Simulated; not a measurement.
The starting structures come from a database of crystals and need not be the phases stable at ambient conditions.

Here is the system:

```xyz
2
Lattice="3.8661 0.0000 0.0000 -1.9330 3.3481 0.0000 1.9330 1.1160 3.1566" Properties=species:S:1:pos:R:3 pbc="T T T"
Mg     0.0000     0.0000     0.0000
Se     3.8661     2.2321     1.5783
```

Space group of this cell: Fm-3m, rock salt. The cell is taken as given.

Method: r2SCAN (plane waves, PAW).

The current runs along the normal of the first two printed vectors; no spin-orbit coupling. Scaled by the factor s: all lengths (ions clamped). Meshes 12×12×12 and 12×12 across the current in all rows.

```csv
s,mean pressure (GPa),band gap (eV)
0.98,4.8,2.59
1.00,0.2,2.48
1.02,-3.4,?
```

### Question
Take the slope of the band gap against ln s from the two given rows, extrapolate to s = 1.02, and say what the run there gives.

### Answer
Slope = (2.59 − 2.48) / ln 0.98 = -5.44 eV. The line gives 2.48 + (-5.44) × ln 1.02 = 2.37 eV. The run gives 2.38 eV, which agrees with the line within the rounding of the gaps: no curvature can be read from these rows.
